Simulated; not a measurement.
A periodic model of amorphous C80:

```
C
1.0
    8.82784     0.00000     0.00000
    0.00000     8.82784     0.00000
    0.00000     0.00000     8.82784
C
80
Direct
  0.50091   0.09377   0.40512
  0.97818   0.17327   0.26632
  0.54947   0.55640   0.60869
  0.19525   0.40463   0.42883
  0.96224   0.63165   0.97943
  0.53348   0.94924   0.34828
  0.94546   0.93165   0.10916
  0.54255   0.39838   0.68654
  0.62776   0.67095   0.13153
  0.21434   0.84658   0.35809
  0.02956   0.13856   0.63565
  0.31548   0.71425   0.71165
  0.92957   0.48687   0.03969
  0.21625   0.32233   0.29109
  0.61609   0.21035   0.17445
  0.87431   0.76961   0.51161
  0.72847   0.33597   0.16789
  0.20084   0.45384   0.03605
  0.09856   0.70939   0.02573
  0.97738   0.53046   0.56644
  0.98720   0.03447   0.52025
  0.94457   0.89227   0.57318
  0.22976   0.61354   0.04843
  0.26254   0.31354   0.95886
  0.44466   0.66934   0.36310
  0.49576   0.70830   0.69916
  0.73376   0.95156   0.82742
  0.71782   0.07183   0.19100
  0.94215   0.33437   0.34086
  0.17133   0.99207   0.31638
  0.17023   0.25732   0.83764
  0.50429   0.12724   0.55950
  0.48820   0.63898   0.19501
  0.02351   0.39005   0.47988
  0.70821   0.80176   0.17446
  0.70315   0.54240   0.52084
  0.59794   0.20087   0.87702
  0.08354   0.53383   0.69633
  0.78129   0.41477   0.04497
  0.84633   0.62257   0.53574
  0.37990   0.67085   0.07849
  0.97705   0.86851   0.73215
  0.64387   0.93873   0.23152
  0.88015   0.06766   0.17202
  0.51398   0.81992   0.44355
  0.05333   0.40698   0.08741
  0.78962   0.37094   0.31198
  0.66797   0.63550   0.95401
  0.68102   0.46430   0.92440
  0.60867   0.36124   0.82840
  0.43894   0.78097   0.96711
  0.37991   0.24680   0.05124
  0.09390   0.87185   0.06602
  0.49199   0.22848   0.30465
  0.33615   0.21865   0.21624
  0.52161   0.36787   0.42156
  0.51202   0.29035   0.57729
  0.23768   0.95766   0.06065
  0.12276   0.93771   0.77825
  0.84055   0.84563   0.82742
  0.83317   0.82121   0.08560
  0.09381   0.37016   0.73961
  0.68524   0.42568   0.41816
  0.44412   0.52513   0.46875
  0.28602   0.50140   0.52003
  0.26210   0.05193   0.18924
  0.23270   0.59562   0.64610
  0.52599   0.84853   0.59966
  0.05072   0.07036   0.37402
  0.28913   0.72975   0.35610
  0.06348   0.30527   0.21491
  0.03264   0.29242   0.61670
  0.54479   0.71799   0.86771
  0.53893   0.00442   0.65805
  0.25735   0.84721   0.79867
  0.62535   0.05153   0.79271
  0.11690   0.10169   0.77102
  0.33255   0.89462   0.93217
  0.52578   0.20282   0.02690
  0.82802   0.72466   0.94711
```

Level of theory: PBE-D3(BJ), scalar-relativistic without spin-orbit coupling (plane waves to 420 eV, PAW). Neutral PBE cell, which sets pressure and energy: sampling: a 2×2×2 Γ-centred mesh; Fermi-Dirac width 0.01 eV; collinear spin, started from moments on atoms. In the spin-polarised cell the level spacing at the Fermi energy can part levels of unlike spin.

It comes from a melt-quench run on a machine-learned potential (CHGNet), relaxed afterwards by DFT. The hot cell started wider than the set density and was brought back towards it in steps. It is the lowest in DFT energy of 2 quenches. It is a model cell: composition and starting density were chosen by hand, and all elements were melted together. The geometry includes D3(BJ) dispersion. Its density started from a set value of 2.49 and ended at 2.32 g/cm³. The simulated quench (nominally 820 K/ps over its main leg) is rapid and tends to freeze in more defects than a deposited or slowly cooled glass has. One small periodic cell is one sample of the glass; other quenches scatter about these values. The volume was free in the relaxation, at fixed shape.

### Question
Give the pressure, the energy against reference phases and the spacing of the highest filled and lowest empty levels.

### Answer

- Pressure on a 2×2×2 Γ-centred mesh: 0.00 GPa
- Largest force and stress component on that mesh (the relaxation ran on one k-point at (1/4, 1/4, 1/4)): 0.23 eV/Å and 9.7 GPa
- Energy relative to graphite (lowest mix at this level among the phases computed, not always the ambient ones): 0.753 eV/atom
- Level spacing at the Fermi energy on a 2×2×2 Γ-centred mesh (PBE): within the smearing (under twice its width)
- Net moment: 0.50 μB (unpaired spins of both signs, a broken-symmetry state)

### Question
At PBE and the zone centre, how localised are the states just below and above the Fermi level (participation number: the atoms over which a state spreads)?

### Answer
These states come from a self-consistent run at the zone centre alone, which settled in another spin state (net moment 1.98 μB) than the run on the 2×2×2 mesh. The highest filled state is spread over 22.8 atoms' worth, largest on C14, with weights by element (charge in smoothed Voronoi cells) C 1.00. The lowest empty state is spread over 37.8 atoms' worth, largest on C41, with weights by element (charge in smoothed Voronoi cells) C 1.00.

On the 2×2×2 mesh the levels at the Fermi energy are partly filled. A closed spacing in one fast-quenched cell at PBE doesn't show the material to be a metal.

Cut-offs for bonds: C-C 1.78 Å.

A PBE run started with 1 μB on atoms that lack a bond or may hold spare charge kept moments and lay lower, so the cell was relaxed again with them.
